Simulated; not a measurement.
System: fluorite HgF2. Method: r²SCAN (plane waves, PAW).

Settings: plane-wave cutoff 560 eV, 10×10×10 k mesh, Fermi–Dirac smearing 0.01 eV, scalar-relativistic PAW data made under PBE.

Cell (measured lattice):

```yaml
crystal:
  lattice:
    - [0.00000, 2.77000, 2.77000]
    - [2.77000, 0.00000, 2.77000]
    - [2.77000, 2.77000, 0.00000]
  atoms:
    - { symbol: Hg, position: [0.00000, 0.00000, 0.00000] }
    - { symbol: F, position: [0.25000, 0.25000, 0.25000] }
    - { symbol: F, position: [0.75000, 0.75000, 0.75000] }
```

Task: Estimate the band gap that the calculation returns.

Result: 
* **band gap**: 1.49 eV

Note: cell and atoms aren't relaxed at this level (pressure 0.4 GPa).

Spin–orbit coupling is not included.

Computed values are for the static lattice.

It cost around 9 core-seconds (rough) of CPU time.
